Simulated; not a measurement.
An input (PBE, PAW, 420 eV (no spin-orbit coupling)):

Input:
```yaml
crystal:
  lattice:
    - [-1.6084580468, 1.568729133, 3.9365164078]
    - [1.6084580468, -1.568729133, 3.9365164078]
    - [1.6084580468, 1.568729133, -3.9365164078]
  atoms:
    - { symbol: Mo, position: [0, 0, 0] }
    - { symbol: Si, position: [0.3351135901, 0.3351135901, 0] }
    - { symbol: Si, position: [0.6648864099, 0.6648864099, 0] }
basis: { ecutwfc: 420, ecutrho_ratio: 4, xc_grid: 2, fft_grid_basis: typed }
kpoints: { mp_grid: { grid: [20, 20, 20] } }
hamiltonian:
  xc: pbe
  dispersion: none
  pseudopotentials: { kind: paw }
scf: { occupations: { method: fermi_dirac, width: 0.05 }, convergence: { dr2_threshold: 0.0000000003 } }
relax: { f_tol: 0.005, max_steps: 50 }
output: { forces: true, stress: true }
checkpoint: { write: state.ck, write_every: 1000 }
```

Which symmetry and how many k-points will the program report, and about how many plane waves at Γ?

Space group Immm (ITA 71) with 8 operations, k-points 1166 of 8000, and 777 plane waves at Γ.

And the final pressure?

5.24 GPa (compression positive).

The cells carry an imposed strain or load. No phonon test of stability was made. All final runs are without spin polarisation. The cell was made from MoSi₂ (space group I4/mmm, No. 139) by this change: uniaxial strain ε_yy = −2.47 %.
